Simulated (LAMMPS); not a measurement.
Melts of CdTe (started from zinc blende) cooled from 2020 K to 300 K at several rates, at zero pressure in cells of 64 atoms. At the hot end the melt is strongly expanded.

Level of theory: classical MD, pair style bop, file CdTeSe.bop.table (LAMMPS).

| cooling rate (K/s) | state | density | coordination number of Cd by Te | rough cost |
|---|---|---|---|---|
| 3e+12 | glass | 5.94 g/cm³ (one sample) | 3.84 (counted to 3.50 Å) | 25 core-minutes |
| 1e+13 | glass | 6.11 g/cm³ (one sample) | 3.78 (counted to 3.50 Å) | 5 core-minutes |
| 1e+14 | glass | 6.15 g/cm³ (one sample) | 3.43 (counted to 3.42 Å) | 5 core-minutes |

With one sample of 64 atoms per rate, small differences between the rows may be scatter between samples and not an effect of the rate.

Costs are rough and include melting and analysis.

Caution: the real compound melts congruently only under the pressure of its own vapour and loses its more volatile element when open.
